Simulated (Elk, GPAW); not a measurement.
A GPAW input for a self-consistent single point of ZrSiS (P4/nmm, 6 atoms in the cell) (DFT LDA (Perdew-Wang 92), plane waves, GPAW PAW datasets LDA (gpaw-data 1.0.1)):

```python
from ase import Atoms
from ase.units import GPa
from gpaw import GPAW

atoms = Atoms(['Zr', 'Zr', 'Si', 'Si', 'S', 'S'],
              cell=[[3.554250, 0.000000, 0.000000],
                    [0.000000, 3.554250, 0.000000],
                    [0.000000, 0.000000, 8.117590]],
              positions=[[0.000000, 1.777125, 5.932578],
                         [1.777125, 0.000000, 2.185012],
                         [0.000000, 0.000000, 0.000000],
                         [1.777125, 1.777125, 0.000000],
                         [1.777125, 0.000000, 5.053524],
                         [0.000000, 1.777125, 3.064066]],
              pbc=True)

calc = GPAW(mode={'name': 'pw', 'ecut': 550},
            xc='LDA',
            kpts={'size': (6, 6, 3), 'gamma': True},
            occupations={'name': 'fermi-dirac', 'width': 0.1},
            nbands=-14,
            convergence={'density': 1e-05, 'energy': 1e-05},
            symmetry={'symmorphic': False, 'tolerance': 0.0005},
            maxiter=100,
            txt='-')

atoms.calc = calc

energy = atoms.get_potential_energy()
print('Energy (eV):', round(energy, 6))
forces = atoms.get_forces()
print('Forces (eV/Ang):')
print(forces.round(5))
stress = atoms.get_stress()
print('Stress (GPa, Voigt):', (stress / GPa).round(4))
```

### Question
Give the Elk input for the same structure, mesh, smearing and functional.

### Answer
This is the input that was run; spellings and numerical settings could be chosen otherwise.

```
tasks
  0

xctype
  3

tforce
  .true.

rgkmax
  7.5

gmaxvr
  18.0

lmaxapw
  10

lmaxo
  8

nxlo
  2

lorbcnd
  .true.

lradstp
  2

nrmtscf
  2.0

rmtscf
  0.98

lmaxi
  4

stype
  3

swidth
  0.00367493

scale
  1.889726125

avec
    3.5542500000    0.0000000000    0.0000000000
    0.0000000000    3.5542500000    0.0000000000
    0.0000000000    0.0000000000    8.1175900000

sppath
  'species/'

atoms
  3   : nspecies
  'Zr.in'   : spfname
  2   : natoms; atposl, bfcmt below
  0.0000000000  0.5000000000  0.7308300000    0.0 0.0 0.0
  0.5000000000  0.0000000000  0.2691700000    0.0 0.0 0.0
  'Si.in'   : spfname
  2   : natoms; atposl, bfcmt below
  0.0000000000  0.0000000000  0.0000000000    0.0 0.0 0.0
  0.5000000000  0.5000000000  0.0000000000    0.0 0.0 0.0
  'S.in'   : spfname
  2   : natoms; atposl, bfcmt below
  0.5000000000  0.0000000000  0.6225400000    0.0 0.0 0.0
  0.0000000000  0.5000000000  0.3774600000    0.0 0.0 0.0

ngridk
  6 6 3
```

Basis settings and potentials, where a program has them, do not carry over. This input uses DFT, LDA (PW92), all-electron FP-LAPW, Elk's shipped species files, APW+lo basis with extra local orbitals. LDA parametrisations can differ slightly between programs.

The starting cell comes from a database of computed structures (which also holds hypothetical and non-ambient phases and stackings), without a prior relaxation at this level.
